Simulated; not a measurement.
## Point-defect migration in rutile SnO2

Some mobile defects of rutile SnO2. Computed with PBE, PAW (plane waves to 420 eV).

Barriers are those of the lowest checked hop between equivalent sites, from the lowest site run (climbing-image NEB, static, fixed cells, no finite-size terms; on the finer meshes named, energies are single points at the band's geometries). One hop need not carry long-range diffusion, and untried routes could be lower. Saddle orders were checked for a part of the study's bands only and are not shown. Vacancies start on their lattice site; split forms were not set up. Charge states are imposed.

```
Defect                                                   Route  Hop (Å)  Direction in the unit cell                                                              Neighbours at the saddle                     Cell  Barrier (eV)
--------------------------  ----------------------------------  -------  --------------------------  ------------------------------------------------------------------------------------  -----------------------  ------------
interstitial F, charge -1                     F moves farthest     1.50         (0.00, 0.00, -0.46)  O at 2.30, O at 2.33, 2 O at 2.45, 2 O at 2.59; Sn at 2.15, Sn at 2.47, Sn at 2.78 Å  72 sites, 2×2×2 shifted          0.09
interstitial H, charge +1                     H moves farthest     1.02          (0.07, 0.20, 0.00)                                                                         2 O at 1.28 Å  72 sites, 2×2×2 shifted          0.35
O vacancy, charge +2         a nearby O jumps into the vacancy     2.37        (-0.35, -0.35, 0.00)                                                                        2 Sn at 1.87 Å  72 sites, 2×2×2 shifted          1.09
interstitial Cu, charge +1                   Cu moves farthest     3.42        (-0.50, -0.50, 0.00)                                                2 O at 1.82, 2 O at 2.33; Sn at 2.32 Å  72 sites, 2×2×2 shifted          1.47
O vacancy, charge 0          a nearby O jumps into the vacancy     2.88        (0.11, -0.49, -0.49)                                                              Sn at 1.99, Sn at 2.20 Å  72 sites, 2×2×2 shifted          1.60
Sn vacancy, charge -4       a nearby Sn jumps into the vacancy     3.67         (0.49, 0.49, -0.49)                                                     O at 1.86, O at 1.95, O at 2.13 Å  72 sites, 2×2×2 shifted          2.69
interstitial O, charge 0                      O moves farthest     2.99         (0.42, -0.42, 0.28)                                  2 O at 2.04, 2 O at 2.18; 2 Sn at 2.00, Sn at 2.30 Å  72 sites, 2×2×2 shifted          3.44
```
